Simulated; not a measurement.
A structure of (Hf,Sn)O2 alloy cell HfSn7O16 (monoclinic (baddeleyite) start) off equilibrium:

```xyz
24
Lattice="10.5800 -0.0422 -0.8759 -0.0206 4.8422 -0.0026 0.4704 -0.0049 5.7771" Properties=species:S:1:pos:R:3 pbc="T T T"
Sn     1.6238     2.4122     3.7340
Sn     6.9156     2.3898     3.2971
Sn     4.1216     2.3916     1.6123
Sn     9.3965     2.3966     1.1669
Sn     4.3326     4.8121     4.4943
Sn     9.6344     4.8130     4.0459
Hf     1.4021    -0.0096     0.8908
Sn     6.6903    -0.0292     0.4058
O      0.8477     1.0910     5.1196
O      6.1213     1.0741     4.6916
O      4.9133     3.6980     0.2003
O     10.1947     3.7077    -0.2263
O      5.1549     3.5072     3.0944
O     10.4385     3.5042     2.6539
O      0.5889     1.3276     2.2163
O      5.8855     1.2826     1.8031
O      2.6153     3.7314     4.9726
O      7.9278     3.7024     4.5385
O      3.1094     1.0746     0.3763
O      8.3885     1.0870    -0.0895
O      3.3413     1.2900     3.2588
O      8.6239     1.2819     2.8050
O      2.4005     3.5011     2.0693
O      7.6894     3.5038     1.6521
```

Level of theory: PBE (plane waves to 420 eV, PAW). No spin–orbit coupling. Its k-point mesh 2×4×4, Fermi–Dirac width 0.01 eV.

What forces act on the atoms (eV/Å, in the order given), and what is the pressure?


```csv
atom,Fx,Fy,Fz
Sn1,0.005,-0.011,0.202
Sn2,0.017,-0.003,0.165
Sn3,0.093,0.030,-0.180
Sn4,-0.110,-0.015,-0.155
Sn5,0.174,-0.009,-0.177
Sn6,-0.195,-0.003,-0.115
Hf7,0.007,0.011,0.214
Sn8,0.022,0.007,0.123
O9,-0.037,0.140,-0.171
O10,-0.024,0.067,-0.104
O11,-0.092,-0.037,0.121
O12,-0.014,-0.129,0.057
O13,-0.065,0.058,0.092
O14,0.122,0.074,0.035
O15,-0.057,0.188,0.061
O16,-0.033,-0.069,-0.098
O17,0.024,-0.130,-0.170
O18,0.000,-0.052,-0.099
O19,0.028,0.142,0.031
O20,0.102,0.039,0.114
O21,-0.119,-0.107,0.031
O22,0.059,-0.066,0.082
O23,0.072,-0.188,0.043
O24,0.020,0.062,-0.103
```

Pressure: -0.43 GPa.
